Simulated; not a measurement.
# InP under a change: tensor shear ε_xy = +2.00 %

The reference is InP in the zinc blende structure (space group F-43m, No. 216; a = 5.960 Å). Axes: x, y, z lie along the cube axes.

Now apply this change: tensor shear ε_xy = +2.00 % (engineering shear γ = 0.0400), atoms relaxed at fixed cell.

Level of theory: PBE (PAW; 420 eV plane waves; spin-orbit coupling left out). Γ-centred 10×10×10 mesh, Fermi–Dirac width 0.05 eV.

| quantity | base | changed | shift |
|---|---|---|---|
| volume per atom | 26.46 Å³ | 26.45 Å³ | -0.01 Å³ |
| shortest interatomic distance | 4.877 bohr | 4.854 bohr | -0.023 bohr |
| energy relative to the base (free energy F) | 0 meV/atom | +5.5 meV/atom | +5.5 meV/atom |
| pressure (mean of the normal stresses, compression positive) | 0.00 GPa | 0.02 GPa | +0.02 GPa |
| band gap | 0.44 eV | 0.30 eV | -0.14 eV |
| gap character | direct at Γ | direct at Γ | – |
| valence-band top at Γ (three highest levels, from the VBM) | 0.00, 0.00, 0.00 eV | 0.00, -0.14, -0.24 eV | – |
| valley order (the lowest conduction-band minima on the path, energy above the VBM, named in the base's zone) | Γ 0.44 eV; L along ⟨111⟩ 1.38 eV; X along ⟨100⟩ 1.85 eV | Γ 0.30 eV; L along [1-1-1] 1.10 eV; L along [111] 1.42 eV; X along [001] 1.57 eV | – |
| largest internal atomic displacement | – | 0.019 Å | – |
| stress (xx, yy, zz, yz, xz, xy; compression positive) | – | (0.03, 0.03, -0.01, 0.00, 0.00, -1.66) GPa | – |

The cells carry an imposed strain or load. Stability against distortions was not tested. k-point labels follow each cell's own Brillouin zone.
